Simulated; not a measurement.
(Ga,Al)2O3: AlGaO3

A 40-atom cell of (Ga,Al)2O3 started in the kappa-alumina structure, site fractions Ga 0.500, Al 0.500, short-range order 0.00 in the first shell of the mixed sites (0 is random, a negative value favours unlike neighbours), space group P1 at the end.

Method: PBE (plane waves to 420 eV, PAW). Scalar-relativistic, without spin–orbit coupling; PBE gaps are too small against experiment. Its k-point mesh 5×3×3, Fermi–Dirac width 0.01 eV.

- volume per atom: 9.92 Å³
- Al–O bonds: 1.920 Å on average, from 1.764 to 2.275 (43)
- Ga–O bonds: 1.966 Å on average, from 1.830 to 2.178 (40)
- PBE gap over the mesh and listed points off it: 3.11 eV

```yaml
crystal:
  lattice:
    - [4.99539, 0.01389, -0.00852]
    - [0.02385, 8.61658, -0.02879]
    - [-0.01574, -0.03097, 9.22329]
  atoms:
    - { symbol: Ga, position: [0.68143, 0.14740, 0.20886] }
    - { symbol: Al, position: [0.32457, 0.84820, 0.70597] }
    - { symbol: Al, position: [0.82705, 0.65858, 0.70720] }
    - { symbol: Ga, position: [0.17866, 0.34779, 0.20708] }
    - { symbol: Al, position: [0.68469, 0.84094, 0.01591] }
    - { symbol: Al, position: [0.31285, 0.15504, 0.51670] }
    - { symbol: Ga, position: [0.81110, 0.33577, 0.52205] }
    - { symbol: Ga, position: [0.18648, 0.66374, 0.01343] }
    - { symbol: Al, position: [0.17303, 0.02554, 0.00574] }
    - { symbol: Al, position: [0.82872, 0.97024, 0.50754] }
    - { symbol: Ga, position: [0.31706, 0.53830, 0.50719] }
    - { symbol: Ga, position: [0.67924, 0.46496, 0.99983] }
    - { symbol: Ga, position: [0.67985, 0.14635, 0.79869] }
    - { symbol: Al, position: [0.31242, 0.85297, 0.29143] }
    - { symbol: Ga, position: [0.80475, 0.65623, 0.29824] }
    - { symbol: Al, position: [0.19234, 0.34179, 0.79387] }
    - { symbol: O, position: [0.97601, 0.51562, 0.14048] }
    - { symbol: O, position: [0.02149, 0.49224, 0.64913] }
    - { symbol: O, position: [0.51780, 0.00568, 0.63794] }
    - { symbol: O, position: [0.47451, 0.98509, 0.13878] }
    - { symbol: O, position: [0.35204, 0.84695, 0.90113] }
    - { symbol: O, position: [0.64660, 0.15342, 0.41143] }
    - { symbol: O, position: [0.16010, 0.33511, 0.41019] }
    - { symbol: O, position: [0.83679, 0.66764, 0.90205] }
    - { symbol: O, position: [0.02615, 0.83663, 0.12971] }
    - { symbol: O, position: [0.98384, 0.16553, 0.63115] }
    - { symbol: O, position: [0.46402, 0.31259, 0.64202] }
    - { symbol: O, position: [0.52416, 0.68834, 0.13508] }
    - { symbol: O, position: [0.48952, 0.67386, 0.65217] }
    - { symbol: O, position: [0.52864, 0.33440, 0.14996] }
    - { symbol: O, position: [0.02548, 0.16386, 0.14294] }
    - { symbol: O, position: [0.98867, 0.82965, 0.64432] }
    - { symbol: O, position: [0.33236, 0.16782, 0.88536] }
    - { symbol: O, position: [0.64734, 0.83844, 0.38301] }
    - { symbol: O, position: [0.16049, 0.67802, 0.37392] }
    - { symbol: O, position: [0.85677, 0.32713, 0.87412] }
    - { symbol: O, position: [0.65240, 0.49965, 0.41641] }
    - { symbol: O, position: [0.34138, 0.49498, 0.90823] }
    - { symbol: O, position: [0.84807, 0.99464, 0.91460] }
    - { symbol: O, position: [0.15115, 0.99887, 0.41054] }
```
